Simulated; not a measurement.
wurtzite CdSe, (0001) cell, strained to CdSe +3.0% (held in plane at the lattice of CdSe strained by +3 %): strain +3.00 and +3.00 % in plane, -2.48 % along the normal after relaxing.

```xyz
4
Lattice="4.5143 0.0000 0.0000 -2.2571 3.9095 0.0000 0.0000 0.0000 6.9778" Properties=species:S:1:pos:R:3 pbc="T T T"
Cd     0.0000     2.6063    -0.0368
Se     0.0000     2.6063     2.6604
Cd     2.2571     1.3032     3.4521
Se     2.2571     1.3032     6.1493
```

Values marked by level come from PBE (plane waves to 420 eV, PAW); r2SCAN (plane waves to 500 eV, PAW); PBE with spin-orbit coupling (plane waves to 420 eV, PAW); HSE06 (plane waves to 420 eV, PAW); HSE06 with spin-orbit coupling (plane waves to 420 eV, PAW). Geometries and values that name no level are of the first. Values not marked SOC have no spin–orbit coupling; PBE gaps are too small against experiment. Its k-point mesh 9×9×5, Fermi–Dirac width 0.01 eV. HSE06 ran on meshes of its own (6×6×3); its edges and gaps are taken over the mesh and over extra points off it, mostly where PBE has its edges.

All levels ran on one geometry.

```csv
level,mesh,gap (eV),valence edge over the mean potential (eV),conduction edge (eV)
PBE,9×9×5,0.41,0.16,0.58
r2SCAN,9×9×5,0.89,-0.13,0.76
HSE06,6×6×3,…,…,…
PBE+SOC,9×9×5,0.32,0.26,0.58
HSE06+SOC,6×6×3,…,…,…
```

Task: What belongs in the gaps?

Result: 
- HSE06, gap (eV): 1.31
- HSE06, valence edge over the mean potential (eV): -0.40
- HSE06, conduction edge (eV): 0.92
- HSE06+SOC, gap (eV): 1.20
- HSE06+SOC, valence edge over the mean potential (eV): -0.29
- HSE06+SOC, conduction edge (eV): 0.91
